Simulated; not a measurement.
# LaCl₃ (P6₃/m, No. 176; cell taken from a computed entry)

All values below come from PBEsol (PAW).

Settings: plane-wave cutoff 500 eV, 6×6×10 k mesh (along the axes of the cell as run), gaussian smearing 0.02 eV, scalar-relativistic PAW data made under PBE.

Cell: relaxed at this level.

For LaCl₃ (P6₃/m, No. 176; cell taken from a computed entry), the volume per atom is 25.84 Å³/atom and the lattice parameter a comes out as 7.437 Å. The lattice parameter c comes out as 4.315 Å and the band gap comes out as 3.89 eV (on the SCF k mesh).

Note: the relaxation could not lower the start's symmetry, so the cell can be a saddle point above a distorted one.

Spin–orbit coupling is not included.

The computed numbers hold no vibrational or temperature effects.

Computing time: about 5 core-minutes (a rough figure).
